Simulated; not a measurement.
**Foreign atoms on the Al site of Al (fcc): r2SCAN energies against size misfit**

Each row is the r2SCAN formation energy in eV of one foreign atom X on an Al site (X_Al), against the perfect crystal and the reservoirs in brackets. Δr is the covalent radius of X less that of Al (Cordero and co-workers, 2008), a crude measure of size in ionic or metallic hosts. An elastic picture makes the cost grow as Δr²; charge, bonding and the reservoirs' own cohesion aren't in it, and the scatter shows how much they weigh.

Plane-wave PAW calculations with the program, its default PAW set, cutoff 500 eV. The structures are at rest with PBE, within the held lattices; other levels are single points on them. Neutral cells; Fermi-Dirac smearing of at most 0.10 eV in the solids, energies taken to zero width. The lattices are those relaxed with PBE, so at other levels the solids can be strained. A dispersion term (D3(BJ), or D4 for r2SCAN) was computed beside these levels and is taken off wherever the name lacks it. Nuclei at rest; no vibrational terms. Spin-orbit coupling is left out. No search over spin orders was made beyond those shown. No correction for cell size. Mesh and cell size may move defect energies by 0.1 eV or more.
- A cell is symmetric and got no random move, so less symmetric positions weren't tried (all rows).
- A relaxation starts from a structure prepared with the learned potential CHGNet (all rows).
- A relaxation runs on a coarser mesh than the energies (all rows).

```
system                            Δr (Å)  Δr² (Å²)  r2SCAN
--------------------------------  ------  --------  ------
1. Nb_Al (64 sites; Nb (bcc))       0.43     0.185       …
2. Ni_Al (64 sites; Ni (fcc))       0.03     0.001   -0.54
3. Os_Al (64 sites; Os (hcp))       0.23     0.053   -0.97
4. Ti_Al (64 sites; Ti (hcp))       0.39     0.152   -1.15
5. Hf_Al (64 sites; Hf (hcp))       0.54     0.292   -1.05
6. In_Al (64 sites; In (I4/mmm))    0.21     0.044    0.69
7. Ag_Al (64 sites; Ag (fcc))       0.24     0.058    0.22
8. Ta_Al (64 sites; Ta (bcc))       0.49     0.240   -0.73
```

### Question
Fit a straight line of the r2SCAN energy against Δr² to the complete rows and predict the withheld entry.

### Answer
With x = Δr² and y = the r2SCAN energy, the seven complete rows give Σx = 0.840, Σy = -3.53, Σx² = 0.174078, Σxy = -0.66543. The slope is b = (nΣxy − ΣxΣy)/(nΣx² − (Σx)²) = -3.300 and the intercept a = (Σy − bΣx)/n = -0.108 eV. The fitted rows themselves scatter about the line by 0.55 eV (root mean square; median size 0.52), most for row 6 (0.94). For row 1, x = 0.185 gives y = -0.108 + (-3.300) × (0.185) = -0.72 eV. The run itself gives -1.05 eV, so the line misses by 0.33 eV. The slope is negative, where the elastic picture asks for a positive one, so an elastic cost of size misfit alone doesn't explain these energies.
